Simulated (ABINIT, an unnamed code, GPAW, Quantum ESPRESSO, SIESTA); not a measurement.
One structure in several programs: Cu3Au (Pm-3m, 4 atoms in the cell)

Self-consistent single point.

```xyz
4
Lattice="3.8071 0.0000 0.0000 0.0000 3.8071 0.0000 0.0000 0.0000 3.8071" Properties=species:S:1:pos:R:3 pbc="T T T"
Cu     0.0000     1.9036     1.9036
Cu     1.9036     0.0000     1.9036
Cu     1.9036     1.9036     0.0000
Au     0.0000     0.0000     0.0000
```

All programs got the same cell, k-point mesh and kind of occupations (in the unnamed code's words: kpoints.mp_grid.grid = 9 9 9; scf.occupations.method = gaussian; scf.occupations.width = 0.272 eV); potentials, basis and cutoffs are each program's usual ones.

```json
[
 {"code": "GPAW", "model": "PBE, GPAW PAW datasets PBE (gpaw-data 1.0.1)", "pressure (GPa)": "-1.81", "k-points": "35", "cutoff": "800 eV"},
 {"code": "SIESTA", "model": "GGA PBE, numerical atomic orbitals DZP, PseudoDojo PBE standard norm-conserving potentials (rewritten from UPF to PSML)", "pressure (GPa)": "-2.50", "k-points": "365", "cutoff": "grid 300 Ry"},
 {"code": "ABINIT", "model": "PBE, PAW (JTH v2.0 PBE PAW)", "pressure (GPa)": "-3.07", "k-points": "35", "cutoff": "816 eV"},
 {"code": "Quantum ESPRESSO", "model": "PBE, PSlibrary PAW (PBE) pseudopotentials", "pressure (GPa)": "-3.50", "k-points": "35", "cutoff": "50 Ry"},
 {"code": "unnamed code", "model": "PBE, PAW files", "pressure (GPa)": "-2.95", "k-points": "35", "cutoff": "default"}
]
```

The spread over the programs that give each value: pressure within 1.69 GPa.

The starting cell comes from a database of computed structures (which also holds hypothetical and non-ambient phases and stackings), without a prior relaxation at this level. Its lattice was rescaled by a random factor within 2.5 % of one. On the unnamed code's run: Spin-orbit coupling is off. Spin polarisation is off.

Problem. Why do the programs differ, and what cannot be compared?

Solution. Differences of this kind can come from the potentials, where these differ, and from what each basis and cutoff leave unconverged. The valence holds different numbers of electrons (GPAW 44, SIESTA 76, ABINIT 68, Quantum ESPRESSO 44, the unnamed code 76). The zero of total energies and Fermi levels follows the potentials and each program's conventions, so they are not compared here. SIESTA uses small atom-centred bases, whose incompleteness enters pressures, forces and empty levels differently from a plane-wave cutoff. The unnamed code's pressure is given at a fixed set of plane waves, as the other plane-wave codes print theirs; with its correction for the finite basis it is -2.84 GPa. The programs reduce the same mesh by symmetry to different extents, which changes the work and not the result. In the pressure, GPAW (by 1.20) lies more than 1 GPa from the median of the plane-wave programs.

Left out of this page: Elk and FLEUR (not drawn, or without a comparable value).

Keys are those of the unnamed code.
